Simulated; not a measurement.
Consider Ni₂Si (space group P6_3/mmc, No. 194; a = 3.8686 Å, c = 4.9167 Å; non-magnetic). Axes: x lies along a and z along c of the hexagonal cell.

Computed with plane-wave PAW DFT at the PBEsol level (unnamed code 420 eV), without spin-orbit coupling.

Strains are applied to the cell and any free atomic positions relax; under biaxial strain the out-of-plane vector relaxes too.

One change was made to it. Results:

The pressure (mean of the normal stresses, compression positive) goes from zero to 0.6 GPa; the band gap is still zero.

### Question
Name the change that was made.
A. isotropic strain +5.86 %
B. tensor shear ε_xy = +2.51 %
C. biaxial strain +4.81 %, plane normal [001], relaxed out of plane

### Answer
B, tensor shear ε_xy = +2.51 %. For comparison, the pressure in the other runs: biaxial strain +4.81 %, plane normal [001], relaxed out of plane gives -13.5 GPa; isotropic strain +5.86 % gives -26.2 GPa.

Without a gap, meshes like the base's 14×14×10 leave anisotropic stresses uncertain by several tenths of a GPa, and small strain energies with them. No phonon test of stability was made. Seeded moments were not kept for the base. The final runs are not spin-polarised.
